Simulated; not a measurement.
Step 2 of the relaxation of Sn on the W site in monolayer 1H WSe2, charge 0: positions (Å) and forces (eV/Å). These are PBE, PAW (plane waves to 420 eV) values and carry that method's errors. Γ-point k-points, no spin polarisation. The relaxation began from host sites, with small random moves.

```
108
Lattice="19.9213 0.0000 0.0000 -9.9607 17.2524 0.0000 0.0000 0.0000 20.0000" Properties=species:S:1:pos:R:3:forces:R:3 pbc="T T T"
Sn    -0.0132     1.8631    10.0247    0.1200    0.2109   -0.0603
Se     1.7957     0.8774    11.7334    0.0705   -0.1219   -0.4338
Se     1.7913     0.8755     8.2867   -0.0131   -0.0759    0.3259
W     -1.7134     4.8901     9.9891    0.2875    0.0147    0.0742
Se    -0.0030     3.9728    11.6824    0.0353    0.0584   -0.3547
Se     0.0185     3.9801     8.2973   -0.0928   -0.0408    0.4775
W     -3.3193     7.6690    10.0007    0.1214    0.1829   -0.0022
Se    -1.6592     6.7445    11.7048   -0.1541    0.1296   -0.0665
Se    -1.6588     6.7504     8.2950   -0.1595    0.1546   -0.0192
W     -4.9775    10.5402    10.0021   -0.0046    0.0594   -0.0428
Se    -3.3159     9.5838    11.6786   -0.0350    0.0228    0.0010
Se    -3.3183     9.5829     8.3216   -0.0198    0.0442    0.0212
W     -6.6356    13.4149    10.0035    0.1356    0.1437    0.0710
Se    -4.9785    12.4579    11.6802    0.0198   -0.0431    0.0000
Se    -4.9799    12.4602     8.3242   -0.0006   -0.0637   -0.0233
W     -8.2059    16.1857     9.9997   -0.4294    0.4326    0.2691
Se    -6.6192    15.3220    11.7050    0.3109   -0.3396    0.2181
Se    -6.6261    15.3222     8.3169    0.4158   -0.3830   -0.5050
W      3.4315     1.9348     9.9957    0.0829    0.0242    0.1834
Se     5.0032     0.9457    11.6960    0.1398    0.0136    0.0962
Se     4.9983     0.9438     8.3085    0.2210   -0.0010   -0.1968
W      1.7226     4.8990     9.9963   -0.2465   -0.3678   -0.1097
Se     3.3273     3.8420    11.6809    0.0239   -0.0305   -0.0906
Se     3.3339     3.8366     8.3132   -0.0111    0.0459    0.0917
W     -0.0047     7.6845     9.9992    0.0706   -0.1109    0.0572
Se     1.6575     6.7277    11.6928    0.1244    0.4157    0.1786
Se     1.6644     6.7507     8.3039    0.0902    0.2000   -0.1318
W     -1.6574    10.5446    10.0008   -0.0130   -0.0037   -0.0306
Se     0.0002     9.5888    11.6828    0.0205    0.0821   -0.0339
Se     0.0028     9.5851     8.3189   -0.0500    0.1301   -0.0257
W     -3.3218    13.4177     9.9989    0.0543   -0.0823    0.0899
Se    -1.6565    12.4595    11.6775   -0.0314    0.0339    0.0093
Se    -1.6589    12.4614     8.3234   -0.0137   -0.0040   -0.0423
W     -4.9835    16.2900    10.0004   -0.0055   -0.0503    0.1261
Se    -3.3210    15.3326    11.6808    0.0432   -0.0092   -0.0551
Se    -3.3202    15.3321     8.3250    0.0095    0.0077   -0.0392
W      6.6389     1.9099    10.0011    0.0239   -0.0674    0.0172
Se     8.3003     0.9587    11.6824    0.0335   -0.0261   -0.0777
Se     8.3000     0.9599     8.3230    0.0240   -0.0307    0.0124
W      4.9763     4.8086     9.9998    0.1151   -0.1674    0.0086
Se     6.6388     3.8335    11.6778   -0.0086    0.0622   -0.0302
Se     6.6396     3.8327     8.3234   -0.0105    0.0598    0.0194
W      3.3174     7.6722    10.0017   -0.0465    0.1521    0.0424
Se     4.9784     6.7133    11.6820    0.0646    0.0596    0.0267
Se     4.9778     6.7139     8.3219    0.0414    0.0494   -0.0828
W      1.6583    10.5427     9.9951    0.0116    0.0667    0.1422
Se     3.3203     9.5868    11.6767   -0.0173    0.0246    0.0232
Se     3.3180     9.5828     8.3250    0.0593    0.0563   -0.0554
W     -0.0017    13.4237     9.9987    0.0619   -0.0525    0.0312
Se     1.6596    12.4619    11.6777   -0.0219   -0.0191   -0.0216
Se     1.6594    12.4595     8.3207   -0.0241    0.0282   -0.0221
W     -1.6599    16.2881     9.9990    0.0409    0.1349    0.0962
Se     0.0039    15.3374    11.6788   -0.0289   -0.0140    0.0137
Se    -0.0013    15.3382     8.3226    0.0289   -0.0141   -0.0574
W      9.9601     1.9202    10.0002    0.0032   -0.0509    0.0586
Se    11.6210     0.9554    11.6806   -0.0291    0.0254   -0.0493
Se    11.6183     0.9576     8.3215   -0.0171   -0.0042    0.0125
W      8.2995     4.7935    10.0004    0.0802   -0.0596   -0.0061
Se     9.9596     3.8346    11.6810    0.0047    0.0214   -0.0317
Se     9.9589     3.8304     8.3202   -0.0006    0.0622    0.0113
W      6.6387     7.6689     9.9966   -0.0240    0.0417    0.1125
Se     8.3031     6.7121    11.6759   -0.0402   -0.0065    0.0059
Se     8.2996     6.7122     8.3225    0.0196   -0.0215   -0.0131
W      4.9765    10.5492    10.0015    0.0970   -0.0794   -0.0455
Se     6.6399     9.5880    11.6801   -0.0051   -0.0104   -0.0719
Se     6.6406     9.5867     8.3215   -0.0335    0.0249    0.0126
W      3.3175    13.4185     9.9990    0.0714   -0.0661   -0.0012
Se     4.9828    12.4608    11.6780   -0.0266    0.0372   -0.0279
Se     4.9821    12.4621     8.3201   -0.0283    0.0003    0.0155
W      1.6638    16.2897    10.0000   -0.1442    0.1224   -0.0172
Se     3.3209    15.3364    11.6740    0.0119   -0.0289    0.0200
Se     3.3204    15.3359     8.3229    0.0126   -0.0196   -0.0017
W     13.2796     1.9100     9.9984    0.0637   -0.1396   -0.0181
Se    14.9266     0.9468    11.6904   -0.2868    0.0286    0.2287
Se    14.9283     0.9450     8.2986   -0.2555    0.0487   -0.1186
W     11.6185     4.7953     9.9988   -0.0617   -0.1067    0.0230
Se    13.2809     3.8314    11.6754   -0.0288    0.0605   -0.0027
Se    13.2788     3.8312     8.3238    0.0014    0.0655   -0.0188
W      9.9619     7.6709    10.0005   -0.0037    0.0147   -0.0450
Se    11.6184     6.7096    11.6788    0.0398    0.0103   -0.0223
Se    11.6199     6.7090     8.3193   -0.0056    0.0130    0.0055
W      8.3030    10.5448     9.9976   -0.1109   -0.0139    0.0773
Se     9.9583     9.5861    11.6798    0.0329    0.0144   -0.0210
Se     9.9592     9.5895     8.3212    0.0444   -0.0234   -0.0061
W      6.6399    13.4276     9.9964   -0.2481    0.0664    0.0922
Se     8.2950    12.4633    11.6753    0.0717   -0.0232    0.0171
Se     8.2978    12.4660     8.3271    0.0787   -0.0446   -0.0887
W      4.9878    16.2979     9.9995    0.0094   -0.0962   -0.0462
Se     6.6182    15.3304    11.7003   -0.2538   -0.3523    0.2487
Se     6.6284    15.3354     8.3038   -0.3170   -0.3349   -0.3324
W     16.4770     1.9430    10.0001    0.2588   -0.0556   -0.0089
Se    18.1259     0.8796    11.7467   -0.1396   -0.1130   -0.4643
Se    18.1563     0.9033     8.2830   -0.2292   -0.2509    0.3959
W     14.9393     4.8054     9.9993   -0.0260   -0.0162   -0.0687
Se    16.5911     3.8513    11.6727    0.0086   -0.0467    0.0122
Se    16.6002     3.8461     8.3187   -0.1270   -0.0194   -0.0052
W     13.2834     7.6637     9.9963   -0.0300    0.0766    0.0690
Se    14.9419     6.7139    11.6826   -0.0596    0.0130    0.0046
Se    14.9434     6.7147     8.3170   -0.0452    0.0010   -0.0330
W     11.6214    10.5442    10.0010    0.0107    0.0009    0.0031
Se    13.2834     9.5837    11.6764   -0.0174   -0.0267    0.0047
Se    13.2822     9.5846     8.3217    0.0000    0.0055    0.0119
W      9.9603    13.4282    10.0015    0.0130   -0.1320    0.1174
Se    11.6207    12.4637    11.6810   -0.0448   -0.0571   -0.0097
Se    11.6211    12.4665     8.3250   -0.0335   -0.0710   -0.0177
W      8.2197    16.1860    10.0037    0.1344    0.5146    0.0839
Se     9.9575    15.3481    11.6835    0.0690   -0.0357   -0.2349
Se     9.9568    15.3408     8.3333    0.0715    0.0550    0.0684
```

The cell's energy here lies 0.28 eV above the relaxed end, reached after 8 steps.
